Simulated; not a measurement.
## A computed series for AlAs: response to strain

Base system: AlAs in the zinc blende structure (space group F-43m, No. 216; a = 5.728 Å). Axes: x, y, z lie along the cube axes.

Strains are applied to the cell and any free atomic positions relax; under biaxial strain the out-of-plane vector relaxes too; under stress the whole cell relaxes.

Calculations: PBE, scalar-relativistic without spin-orbit coupling, earlier PAW set.

Notes on the quantities. pressure: mean of the normal stresses, compression positive; energy relative to the base: free energy F.

```csv
case,band gap,pressure,energy relative to the base
base,1.50 eV,0.00 GPa,0 meV/atom
"biaxial strain +1.20 %, plane normal [001], relaxed out of plane",1.38 eV,-0.82 GPa,+2.2 meV/atom
isotropic strain −5.08 %,1.21 eV,14.64 GPa,+136 meV/atom
isotropic strain −4.93 %,1.22 eV,14.06 GPa,+127 meV/atom
isotropic strain +1.63 %,1.41 eV,-2.93 GPa,+11 meV/atom
isotropic strain +1.67 %,1.40 eV,-2.99 GPa,+12 meV/atom
isotropic strain +3.11 %,1.09 eV,-5.04 GPa,+39 meV/atom
uniaxial strain ε_yy = −0.81 %,1.44 eV,0.56 GPa,+0.5 meV/atom
tensor shear ε_xy = +1.77 %,1.29 eV,0.02 GPa,+4.7 meV/atom
"uniaxial stress, 3 GPa tension along z",1.37 eV,–,+8.2 meV/atom
```

Stability under load was not tested beyond the relaxation.
